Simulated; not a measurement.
Base system: PbI2 in the CdI2 type structure (space group P-3m1, No. 164).

```yaml
crystal:
  lattice:
    - [4.55930, 0.00000, 0.00000]
    - [-2.27965, 3.94847, 0.00000]
    - [0.00000, 0.00000, 6.97268]
  atoms:
    - { symbol: Pb, position: [0.00000, 0.00000, 0.00000] }
    - { symbol: I, position: [0.33333, 0.66667, 0.27092] }
    - { symbol: I, position: [0.66667, 0.33333, 0.72908] }
```

Cartesian axes are those of the cell as printed.

Level of theory: PBE-D3(BJ), no SOC, earlier PAW set.

Before the change:

| Quantity | Result |
|---|---|
| Hole mass | 0.59, 0.74, 0.74 mₑ (at A) |
| Shortest interatomic distance | 3.240 Å |

It is then changed as follows: compressive biaxial strain of 0.64 % in the plane normal to [001], as in epitaxy on a mismatched substrate; the out-of-plane cell vector and the atoms relax.

What does the calculation give for the hole mass, shortest interatomic distance and in-plane stress after the change?

The hole mass (principal values) changes from 0.59, 0.74, 0.74 mₑ (at A) to 0.54, 0.75, 0.75 mₑ (at A); the shortest interatomic distance drops by 0.004 Å (3.240 Å → 3.236 Å); the mean in-plane stress (compression positive) comes out as +0.2 GPa.

With I and Pb present, leaving out spin-orbit coupling can change the band edges. The levels and masses belong to the bands next to the band gap. Effective masses come from finite differences of ±0.01 Å⁻¹. Whether these cells are dynamically stable was not tested.
